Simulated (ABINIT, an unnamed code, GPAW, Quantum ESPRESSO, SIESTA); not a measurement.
## One structure in several programs: YPt₂ (Fd-3m, 6 atoms in the cell)

Self-consistent single point.

```xyz
6
Lattice="0.0000 3.8254 3.8254 3.8254 0.0000 3.8254 3.8254 3.8254 0.0000" Properties=species:S:1:pos:R:3 pbc="T T T"
Y      3.8254     3.8254     3.8254
Y      5.7381     5.7381     5.7381
Pt     0.9563     2.8690     2.8690
Pt     2.8690     2.8690     0.9563
Pt     2.8690     0.9563     2.8690
Pt     0.9563     0.9563     0.9563
```

All programs got the same cell, k-point mesh and kind of occupations (in the unnamed code's words: kpoints.mp_grid.grid = 6 6 6; scf.occupations.method = gaussian; scf.occupations.width = 0.0073 Ry); potentials, basis and cutoffs are each program's usual ones.

| code | model | pressure (GPa) | k-points | cutoff |
|---|---|---|---|---|
| SIESTA | GGA PBEsol, numerical atomic orbitals TZP, PseudoDojo PBEsol standard norm-conserving potentials (rewritten from UPF to PSML) | -6.08 | 132 | grid 300 Ry |
| unnamed code | PBEsol, PAW files made with PBE | -3.86 | 16 | 30.9 Ry |
| Quantum ESPRESSO | PBEsol, GBRV 1.5 ultrasoft (PBESOL) pseudopotentials | -4.66 | 16 | 40 Ry |
| ABINIT | PBEsol, norm-conserving pseudopotentials (PseudoDojo nc-sr-04 PBEsol standard) | -4.00 | 16 | 1143 eV |
| GPAW | PBEsol, GPAW PAW datasets PBEsol (made by gpaw-setup) | -4.00 | 16 | 550 eV |

The spread over the programs that give each value: pressure within 2.22 GPa.

The starting cell comes from a database of computed structures (which also holds hypothetical and non-ambient phases and stackings), without a prior relaxation at this level. On the unnamed code's run: Spin-orbit coupling is off. Spin polarisation is off. In the base run, with a pressure of about -4 GPa the cell is away from its equilibrium volume at this level.

Problem. Why do the programs differ, and what cannot be compared?

Solution. Differences of this kind can come from the potentials, where these differ, and from what each basis and cutoff leave unconverged. The valence holds different numbers of electrons (SIESTA 94, the unnamed code 94, Quantum ESPRESSO 86, ABINIT 94, GPAW 86). The zero of total energies and Fermi levels follows the potentials and each program's conventions, so they are not compared here. SIESTA uses small atom-centred bases, whose incompleteness enters pressures, forces and empty levels differently from a plane-wave cutoff. The unnamed code's pressure is given at a fixed set of plane waves, as the other plane-wave codes print theirs; with its correction for the finite basis it is -3.82 GPa. The unnamed code's smearing width was typed in Ry to four decimals, so it matches the others to a few per cent. The programs reduce the same mesh by symmetry to different extents, which changes the work and not the result. In the pressure, SIESTA (by 2.08) lies more than 1 GPa from the median of the plane-wave programs.

Left out of this page: Elk and FLEUR (not drawn, or without a comparable value).

Keys are those of the unnamed code.
